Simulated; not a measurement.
A structure of (AlN)2/(GaN)13 zinc blende (111) superlattice on GaN (AlN and GaN held in this type, which need not be the stable form) off equilibrium:

```xyz
30
Lattice="3.2163 0.0000 0.0000 -1.6082 2.7854 0.0000 0.0000 0.0000 39.0975" Properties=species:S:1:pos:R:3 pbc="T T T"
Al     0.0000     0.0000     0.0000
N      0.0000     0.0000     1.8592
Al     0.0000     1.8570     2.4789
N      0.0000     1.8570     4.3381
Ga     1.6082     0.9285     4.9947
N      1.6082     0.9285     6.9643
Ga     0.0000     0.0000     7.6208
N      0.0000     0.0000     9.5904
Ga     0.0000     1.8570    10.2469
N      0.0000     1.8570    12.2165
Ga     1.6082     0.9285    12.8730
N      1.6082     0.9285    14.8426
Ga     0.0000     0.0000    15.4992
N      0.0000     0.0000    17.4688
Ga     0.0000     1.8570    18.1253
N      0.0000     1.8570    20.0949
Ga     1.6082     0.9285    20.7514
N      1.6082     0.9285    22.7210
Ga     0.0000     0.0000    23.3775
N      0.0000     0.0000    25.3471
Ga     0.0000     1.8570    26.0037
N      0.0000     1.8570    27.9733
Ga     1.6082     0.9285    28.6298
N      1.6082     0.9285    30.5994
Ga     0.0000     0.0000    31.2559
N      0.0000     0.0000    33.2255
Ga     0.0000     1.8570    33.8820
N      0.0000     1.8570    35.8516
Ga     1.6082     0.9285    36.5082
N      1.6082     0.9285    38.4778
```

Computed with PBE (plane waves to 420 eV, PAW). Spin–orbit coupling is left out. Its k-point mesh 9×9×1, Fermi–Dirac width 0.01 eV.

Task: What forces act on the atoms (eV/Å, in the order given), and what is the pressure?

Result: 
```json
[
 {"atom": "Al1", "Fx": "0.000", "Fy": "0.000", "Fz": "-1.046"},
 {"atom": "N2", "Fx": "0.000", "Fy": "0.000", "Fz": "0.845"},
 {"atom": "Al3", "Fx": "0.000", "Fy": "0.000", "Fz": "-0.750"},
 {"atom": "N4", "Fx": "0.000", "Fy": "0.000", "Fz": "0.399"},
 {"atom": "Ga5", "Fx": "0.000", "Fy": "0.000", "Fz": "0.265"},
 {"atom": "N6", "Fx": "0.000", "Fy": "0.000", "Fz": "-0.053"},
 {"atom": "Ga7", "Fx": "0.000", "Fy": "0.000", "Fz": "0.033"},
 {"atom": "N8", "Fx": "0.000", "Fy": "0.000", "Fz": "-0.037"},
 {"atom": "Ga9", "Fx": "0.000", "Fy": "0.000", "Fz": "0.035"},
 {"atom": "N10", "Fx": "0.000", "Fy": "0.000", "Fz": "-0.034"},
 {"atom": "Ga11", "Fx": "0.000", "Fy": "0.000", "Fz": "0.034"},
 {"atom": "N12", "Fx": "0.000", "Fy": "0.000", "Fz": "-0.033"},
 {"atom": "Ga13", "Fx": "0.000", "Fy": "0.000", "Fz": "0.033"},
 {"atom": "N14", "Fx": "0.000", "Fy": "0.000", "Fz": "-0.033"},
 {"atom": "Ga15", "Fx": "0.000", "Fy": "0.000", "Fz": "0.033"},
 {"atom": "N16", "Fx": "0.000", "Fy": "0.000", "Fz": "-0.033"},
 {"atom": "Ga17", "Fx": "0.000", "Fy": "0.000", "Fz": "0.033"},
 {"atom": "N18", "Fx": "0.000", "Fy": "0.000", "Fz": "-0.033"},
 {"atom": "Ga19", "Fx": "0.000", "Fy": "0.000", "Fz": "0.033"},
 {"atom": "N20", "Fx": "0.000", "Fy": "0.000", "Fz": "-0.033"},
 {"atom": "Ga21", "Fx": "0.000", "Fy": "0.000", "Fz": "0.033"},
 {"atom": "N22", "Fx": "0.000", "Fy": "0.000", "Fz": "-0.033"},
 {"atom": "Ga23", "Fx": "0.000", "Fy": "0.000", "Fz": "0.033"},
 {"atom": "N24", "Fx": "0.000", "Fy": "0.000", "Fz": "-0.033"},
 {"atom": "Ga25", "Fx": "0.000", "Fy": "0.000", "Fz": "0.033"},
 {"atom": "N26", "Fx": "0.000", "Fy": "0.000", "Fz": "-0.033"},
 {"atom": "Ga27", "Fx": "0.000", "Fy": "0.000", "Fz": "0.033"},
 {"atom": "N28", "Fx": "0.000", "Fy": "0.000", "Fz": "-0.094"},
 {"atom": "Ga29", "Fx": "0.000", "Fy": "0.000", "Fz": "0.001"},
 {"atom": "N30", "Fx": "0.000", "Fy": "0.000", "Fz": "0.402"}
]
```

Pressure: -0.82 GPa.
